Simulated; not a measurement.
Start from NbN in the rock salt structure (space group Fm-3m, No. 225; relaxed with 0.1 eV smearing).

```
CELL_PARAMETERS angstrom
      0.00000     2.21098     2.21098
      2.21098     0.00000     2.21098
      2.21098     2.21098     0.00000
ATOMIC_POSITIONS crystal
  N  0.00000 0.00000 0.00000
  Nb 0.50000 0.50000 0.50000
```

Cartesian axes are those of the cell as printed.

The values are results of PBE, scalar-relativistic without spin-orbit coupling, earlier PAW set, not measurements.

Perturbation: the cell is compressed by 1.57 % along y with no lateral relaxation; the atoms relax in the strained cell.

Problem. Predict the stress tensor and what it implies for the stiffness.

Solution. Stress of the strained cell less that of the base (GPa, compression positive):
```
    2.2     0.0     0.0
    0.0    11.2     0.0
    0.0     0.0     2.2
```

Then −Δσ_ii/ε with ε = -0.0157 gives secant stiffness values (nonlinear terms included at this strain): C22 ≈ 711 GPa, C12 ≈ 142 GPa and C23 ≈ 142 GPa.

As a check, the harmonic strain energy −½ V₀ Δσ:ε is 5.9 meV/atom; the computed energy rise is 5.7 meV/atom.

Stability against distortions was not tested. The final runs are not spin-polarised.
